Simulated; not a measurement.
# Carrier properties of CuCl under load (space group R3m)

Input:

```
CELL_PARAMETERS angstrom
      1.77393     1.02418     2.89556
     -1.77393     1.02418     2.89556
      0.00000    -2.04835     2.89556
ATOMIC_POSITIONS crystal
  Cu 0.99144 0.99144 0.99144
  Cl 0.24155 0.24155 0.24155
```

Method: PBEsol, rigid bands (plane waves, PAW, scalar-relativistic). Condition of this run: hydrostatic pressure 15 GPa (the target of the relaxation). How the cell was made: cell and atoms relaxed with PBEsol, then loaded as said. The structure is zincblende but for a tiny distortion, and is kept so under load; real CuCl turns to denser phases below this pressure, so the values are for a hypothetical compressed zincblende crystal.

```json
{
 "band_gap": "0.94 eV",
 "electron conductivity mass (300 K, dilute)": "0.25 mₑ",
 "effective density of states N_c (300 K)": "2.9e18 cm⁻³",
 "density_of_states_mass_electrons": "0.24 mₑ",
 "Seebeck coefficient, n-type 1e19 cm⁻³, 300 K": "-134 μV/K",
 "best n-type power factor at 300 K for τ = 10 fs (best axis; densities from 1e16 to 1e21 cm⁻³ tried, whether or not they can be reached)": "1.93 μW/(cm·K²) at 1e19 cm⁻³"
}
```

Rigid bands; masses and Seebeck coefficients take one relaxation time τ for all states and one kind of carrier; polarons and phonon drag are left out. Spin-orbit coupling is left out.
